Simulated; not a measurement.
## A computed series for BN: response to strain

The reference is BN in the zinc blende structure (space group F-43m, No. 216; a = 3.625 Å). Axes: x, y, z lie along the cube axes.

Strains are applied to the cell and any free atomic positions relax; under biaxial strain the out-of-plane vector relaxes too; under stress the whole cell relaxes.

The values are results of PBE (plane waves to 420 eV, PAW, no spin-orbit coupling), not measurements.

```csv
variant,smallest direct gap,volume per atom,gap character,band gap,electron mass
base,8.79 eV,5.95 Å³,"indirect, Γ → X",4.46 eV,"0.91 mₑ along k, 0.30 mₑ across (at X)"
"biaxial strain −0.14 %, plane normal [110], relaxed out of plane",8.78 eV,5.94 Å³,"indirect, Γ → X",4.45 eV,"0.91 mₑ along k, 0.30 mₑ across (at X)"
isotropic strain −1.39 %,[?],5.71 Å³,"indirect, Γ → X",4.51 eV,"0.90 mₑ along k, 0.30 mₑ across (at X)"
isotropic strain +2.54 %,8.43 eV,6.42 Å³,"indirect, Γ → X",4.38 eV,"0.95 mₑ along k, 0.31 mₑ across (at X)"
"uniaxial stress, 2 GPa tension along z",[?],5.96 Å³,"indirect, Γ → X",4.43 eV,"0.91 mₑ along k, 0.30 mₑ across (at X)"
"uniaxial stress, 0.5 GPa compression along x",8.79 eV,5.95 Å³,"indirect, Γ → M",4.45 eV,"0.91 mₑ along k, 0.30 mₑ across (at X)"
```

Complete the table.


- isotropic strain −1.39 %, smallest direct gap: 8.99 eV
- uniaxial stress, 2 GPa tension along z, smallest direct gap: 8.77 eV

Effective masses come from finite differences of ±0.01 Å⁻¹. Along k means along the line from Γ to the band edge. Stability under load was not tested beyond the relaxation. Labels of the gap character are those of the standard path for the cell's own space group: M under compression along x is the cubic cell's X point on the x axis, so the band edge stays in an X valley throughout. The electron masses keep the cubic label X.

The program is a code for electronic structure.
